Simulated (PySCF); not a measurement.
PySCF 2.14.0, PBE/def2-svp, df: Zr(NH)(F)(Cp) ([NH]=[Zr+][F].c1cc[cH-]c1), 14 atoms. The geometry is a generated start, not checked to be a minimum at this level.

```
Property                                            Result
-------------------------  -------------------------------
task                                                energy
method                                                 pbe
basis                                             def2-svp
two-electron scheme                        density fitting
mol.max_memory                                     3000 MB
mf.max_cycle                                           100
mf.conv_tol                                1e-09 (default)
mf.grids.level                                 3 (default)
effective core potentials  those of the basis set, past Kr
basis functions                                        159
grid points                                         179992
```

```xyz
14

Zr    -1.2676     0.2625     0.1901
N     -2.6562    -0.2658    -0.9256
H     -3.6319    -0.2585    -1.2433
F     -1.7822     1.3709     1.6288
C      1.0832     1.0798    -0.0915
C      0.7777     0.1620    -1.1353
C      0.5974    -1.1192    -0.5457
C      0.7732    -0.9805     0.8603
C      1.1036     0.3679     1.1250
H      1.4052     2.1087    -0.2309
H      0.8594     0.3575    -2.1997
H      0.4947    -2.0532    -1.0891
H      0.8565    -1.8024     1.5664
H      1.3870     0.7705     2.0904
```

Charge 0 and multiplicity 1 are set for this test and not shown to be the ground state.

With the defaults (mf.DIIS = CDIIS, mf.diis_space = 8, mf.level_shift = 0, mf.diis = true, mf.init_guess = minao, mf.diis_damp = 0, mf.damp = 0, mf.diis_start_cycle = 1) it converges in 18 Fock builds. One run each on 2 threads, 1 BLAS thread, with these changes:
- mf.init_guess = mod_huckel
- mf.diis = false
- mf.level_shift = 1 Hartree
- mf.DIIS = EDIIS
- mf.diis_space = 12
- mf.damp = 0.7, mf.diis_start_cycle = 8
- mf.diis_space = 3
- mf.diis_damp = 0.3
- mf.init_guess = 1e

**Question.** Which of these changes keep the SCF from converging, or lead it to another solution?

**Answer.** No convergence: mf.DIIS = EDIIS; mf.diis_space = 3; mf.level_shift = 1 Hartree; mf.diis = false (the run ends without SCF convergence in 100 cycles). The rest reach the solution of the defaults.

```csv
setting,Fock builds,end
mf.diis_damp = 0.3,16,same solution
the defaults,18,same solution
mf.diis_space = 12,18,same solution
"mf.damp = 0.7, mf.diis_start_cycle = 8",21,same solution
mf.init_guess = mod_huckel,22,same solution
mf.init_guess = 1e,26,same solution
mf.DIIS = EDIIS,101,no convergence
mf.diis_space = 3,101,no convergence
mf.level_shift = 1 Hartree,101,no convergence
mf.diis = false,101,no convergence
```
